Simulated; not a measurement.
**Response to strain in Cr2FeS4**

The parent structure is Cr2FeS4 in the spinel structure (space group Fd-3m, No. 227; a = 9.696 Å; ferrimagnetic). Axes: x, y, z lie along the cube axes.

Strains are applied to the cell and any free atomic positions relax; under biaxial strain the out-of-plane vector relaxes too; under stress the whole cell relaxes.

Method: PBEsol (PAW, scalar-relativistic without spin-orbit coupling).

Notes on the quantities. pressure: mean of the normal stresses, compression positive.

| change | pressure | space group | volume per atom |
|---|---|---|---|
| base | 0.0 GPa | Fd-3m (No. 227) | 16.28 Å³ |
| biaxial strain −2.20 %, plane normal [110], relaxed out of plane | 2.1 GPa | Imma (No. 74) | 15.89 Å³ |
| isotropic strain +3.83 % | -8.2 GPa | Fd-3m (No. 227) | 18.22 Å³ |
| uniaxial stress, 5 GPa tension along z | – | I4_1/amd (No. 141) | 16.59 Å³ |
| tensor shear ε_xy = −3.97 % | -0.1 GPa | Imma (No. 74) | 16.25 Å³ |

Other magnetic orders, which the real material may have, were not ruled out. Beyond what the load breaks, stability against distortions was not tested. Starting moments died away, wholly or in part, for the base; another magnetic solution may exist.
